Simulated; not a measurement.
Start of a relaxation of Cd(Se,Te) alloy cell Cd8Se3Te5 (zinc blende start), prepared with a machine-learned potential:

```yaml
crystal:
  lattice:
    - [0.00000, 6.47451, 6.47441]
    - [6.47451, 0.00000, 6.47441]
    - [6.47451, 6.47451, 0.00000]
  atoms:
    - { symbol: Cd, position: [0.98896, 0.99049, 0.01028] }
    - { symbol: Cd, position: [0.98433, 0.00608, 0.50480] }
    - { symbol: Cd, position: [0.00480, 0.50480, 0.00608] }
    - { symbol: Cd, position: [0.00480, 0.50480, 0.48433] }
    - { symbol: Cd, position: [0.51028, 0.01028, 0.99049] }
    - { symbol: Cd, position: [0.51028, 0.01028, 0.48896] }
    - { symbol: Cd, position: [0.49049, 0.48896, 0.01028] }
    - { symbol: Cd, position: [0.50608, 0.48433, 0.50480] }
    - { symbol: Te, position: [0.12727, 0.12273, 0.12273] }
    - { symbol: Te, position: [0.12727, 0.12273, 0.62727] }
    - { symbol: Se, position: [0.12696, 0.62696, 0.12304] }
    - { symbol: Te, position: [0.12500, 0.62500, 0.62500] }
    - { symbol: Se, position: [0.62500, 0.12500, 0.12500] }
    - { symbol: Se, position: [0.62304, 0.12304, 0.62696] }
    - { symbol: Te, position: [0.62273, 0.62727, 0.12273] }
    - { symbol: Te, position: [0.62273, 0.62727, 0.62727] }
```

Computed with PBE (plane waves to 420 eV, PAW). Spin–orbit coupling is left out. Its k-point mesh 4×4×4, Fermi–Dirac width 0.01 eV.

Held fixed: nothing of the cell; free forces relaxed under 0.03 eV/Å.

### Question
What does it relax into, and how much energy is released?

### Answer
The energy falls by 0.017 eV, and the end has space group I-4m2, which the start had and the run cannot lower.

```yaml
crystal:
  lattice:
    - [0.00000, 6.46356, 6.45824]
    - [6.46356, 0.00000, 6.45824]
    - [6.46356, 6.46356, 0.00000]
  atoms:
    - { symbol: Cd, position: [0.99050, 0.99255, 0.00847] }
    - { symbol: Cd, position: [0.98592, 0.00542, 0.50433] }
    - { symbol: Cd, position: [0.00433, 0.50433, 0.00542] }
    - { symbol: Cd, position: [0.00433, 0.50433, 0.48592] }
    - { symbol: Cd, position: [0.50847, 0.00847, 0.99255] }
    - { symbol: Cd, position: [0.50847, 0.00847, 0.49050] }
    - { symbol: Cd, position: [0.49255, 0.49050, 0.00847] }
    - { symbol: Cd, position: [0.50542, 0.48592, 0.50433] }
    - { symbol: Te, position: [0.12562, 0.12438, 0.12438] }
    - { symbol: Te, position: [0.12562, 0.12438, 0.62562] }
    - { symbol: Se, position: [0.12630, 0.62630, 0.12370] }
    - { symbol: Te, position: [0.12500, 0.62500, 0.62500] }
    - { symbol: Se, position: [0.62500, 0.12500, 0.12500] }
    - { symbol: Se, position: [0.62370, 0.12370, 0.62630] }
    - { symbol: Te, position: [0.62438, 0.62562, 0.12438] }
    - { symbol: Te, position: [0.62438, 0.62562, 0.62562] }
```
